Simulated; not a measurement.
# A computed series for KCl: response to strain

Start from KCl in the rock salt structure (space group Fm-3m, No. 225).

```
KCl
1.0
    0.00000     3.19058     3.19058
    3.19058     0.00000     3.19058
    3.19058     3.19058     0.00000
Cl K
1 1
Cartesian
  0.00000   0.00000   0.00000
  3.19058   3.19058   3.19058
```

Cartesian axes are those of the cell as printed.

Strains are applied to the cell and any free atomic positions relax; under biaxial strain the out-of-plane vector relaxes too.

Level of theory: PBE/PAW, spin-orbit coupling left out.

Candidates:
(a) isotropic strain +4.20 %
(b) isotropic strain −4.84 %
(c) isotropic strain −5.50 %
(d) biaxial strain +1.26 %, plane normal [110], relaxed out of plane

For the base:

| Property | Result |
|---|---|
| Band gap | 5.05 eV |

Problem. Order them by band gap, highest first.

Solution. (c) isotropic strain −5.50 % (5.67 eV), (b) isotropic strain −4.84 % (5.58 eV), (d) biaxial strain +1.26 %, plane normal [110], relaxed out of plane (4.97 eV), (a) isotropic strain +4.20 % (4.67 eV)

A biaxial case was relaxed in a doubled cell and then solved in the primitive one. No phonon test of stability was made.
